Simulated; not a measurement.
Take Ag in the fcc (Cu type) structure (space group Fm-3m, No. 225) as the base.

```
Ag
1.0
    0.00000     2.02719     2.02719
    2.02719     0.00000     2.02719
    2.02719     2.02719     0.00000
Ag
1
Direct
  0.00000   0.00000   0.00000
```

The other end (x = 1) is Cu in the fcc (Cu type) structure (space group Fm-3m, No. 225): 11.32 Å³/atom, gap zero.

All numbers come from PBEsol, PAW, 420 eV (no spin-orbit coupling).

Before the change:

- Shortest interatomic distance: 2.867 Å
- Band gap: zero

Modification: Cu replaces 25.0 % of the Ag, ordered in a cell of 4 atoms (starting symmetry P4/mmm) and fully relaxed.

Tabulated Pauling electronegativity and covalent radius: Ag 1.93, 1.45 Å; Cu 1.90, 1.32 Å.

Starting cell:

```xyz
4
Lattice="0.0000 -1.9715 -1.9715 0.0000 -1.9715 1.9715 -7.8859 0.0000 0.0000" Properties=species:S:1:pos:R:3 pbc="T T T"
Ag     0.0000     0.0000     0.0000
Ag    -5.9144    -1.9715     0.0000
Ag    -3.9429    -1.9715     1.9715
Cu    -1.9715    -1.9715     0.0000
```

Question: How does this affect the shortest interatomic distance?

Answer: The shortest interatomic distance decreases by 0.202 Å (2.867 Å → 2.665 Å).

Question: Estimate the effect on the mixing energy.

Answer: The mixing energy comes out as +0.05 eV/atom (to 0.01 eV only: unlike meshes or grids).

Question: Estimate the effect on the deviation of the volume from the linear.

Answer: The deviation of the volume from the linear (Vegard-type) interpolation amounts to +0.1 %.

Question: Predict the new band gap.

Answer: The band gap stays zero.

Each cell is one ordered arrangement of few atoms, which overstates ordering effects compared with a random alloy. Stability against distortions was not tested. The final runs are not spin-polarised.
